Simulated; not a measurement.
A geometry from early in the relaxation of the (210) surface of 3C silicon carbide in its 1x1 cell (cut with top plane Si, bottom plane Si), relaxed from an ideal cut (the real face may reconstruct), outermost plane spacing 0.49 Å in the ideal cut (one of several cuts of this face), with 1 Si a cell over the bulk's ratio.

Host crystal: 3C silicon carbide, with a band gap (PBE, scalar-relativistic without spin-orbit coupling).

```yaml
crystal:
  lattice:
    - [4.38000, 0.00000, 0.00000]
    - [-2.19000, 4.89699, 0.00000]
    - [0.00000, 0.00000, 27.00000]
  atoms:
    - { symbol: Si, position: [0.32285, 0.57918, 0.30345] }
    - { symbol: C, position: [0.68918, 0.90257, 0.31934] }
    - { symbol: Si, position: [0.59682, 0.20139, 0.33738] }
    - { symbol: C, position: [0.99656, 0.50214, 0.35467] }
    - { symbol: Si, position: [0.89907, 0.80460, 0.37192] }
    - { symbol: C, position: [0.29616, 0.10149, 0.39152] }
    - { symbol: Si, position: [0.19827, 0.40180, 0.40912] }
    - { symbol: C, position: [0.60068, 0.70101, 0.42707] }
    - { symbol: Si, position: [0.49981, 0.00040, 0.44539] }
    - { symbol: C, position: [0.89933, 0.30059, 0.46370] }
    - { symbol: Si, position: [0.79915, 0.60037, 0.48177] }
    - { symbol: C, position: [0.19991, 0.90000, 0.50000] }
    - { symbol: Si, position: [0.09881, 0.19965, 0.51822] }
    - { symbol: C, position: [0.49878, 0.49943, 0.53630] }
    - { symbol: Si, position: [0.39944, 0.79960, 0.55461] }
    - { symbol: C, position: [0.79972, 0.09902, 0.57294] }
    - { symbol: Si, position: [0.69652, 0.39822, 0.59087] }
    - { symbol: C, position: [0.09470, 0.69854, 0.60849] }
    - { symbol: Si, position: [0.99455, 0.99544, 0.62808] }
    - { symbol: C, position: [0.39453, 0.29784, 0.64532] }
    - { symbol: Si, position: [0.29550, 0.59856, 0.66262] }
    - { symbol: C, position: [0.68648, 0.89748, 0.68064] }
    - { symbol: Si, position: [0.64320, 0.22067, 0.69659] }
```

Slab: 23 atoms, C11Si12, 10.8 Å thick at the start; k 7x5x1, smearing 0.025 eV, dipole-corrected; one frame; symmetry of the start imposed; no spin, no spin-orbit, no U.

Which of the free atoms feel forces over three tenths of the largest in PBE, and what are they?



| atom | Fx (eV/Å) | Fy | Fz |
|---|---|---|---|
| Si23 | 1.78 | -0.07 | -1.29 |
| Si1 | 1.77 | 0.08 | 1.29 |
| C2 | -1.21 | -0.54 | -0.02 |
| C22 | -1.21 | 0.54 | 0.02 |
| C20 | -0.41 | -0.05 | 0.59 |
| C4 | -0.40 | 0.05 | -0.59 |
| Si5 | 0.07 | 0.24 | -0.66 |
| Si19 | 0.06 | -0.24 | 0.66 |
